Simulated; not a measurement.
Input:

```
InN
1.0
    3.46505     0.00000     0.00000
   -1.73253     3.00082     0.00000
    0.00000     0.00000     5.58610
In N
2 2
Direct
  0.66667   0.33333   0.50030
  0.33333   0.66667   0.00030
  0.66667   0.33333   0.87970
  0.33333   0.66667   0.37970
```

Method: PBEsol, rigid bands (plane waves, PAW, scalar-relativistic). Condition of this run: hydrostatic pressure 10 GPa (the target of the relaxation). How the cell was made: cell and atoms relaxed with PBEsol, then loaded as said.

Q: Is this a good metal at this level?

A: No. No gap shows, but r2SCAN opens one on the same cell, so the missing gap may be the functional's error (that test had no spin-orbit coupling). N(E_F) = 0.0033 states/eV a cell at 300 K and the Drude plasma energy along the best axis is 0.171 eV, tens of times under that of a simple or noble metal.

Spin-orbit coupling is left out; it can open or close a small gap.
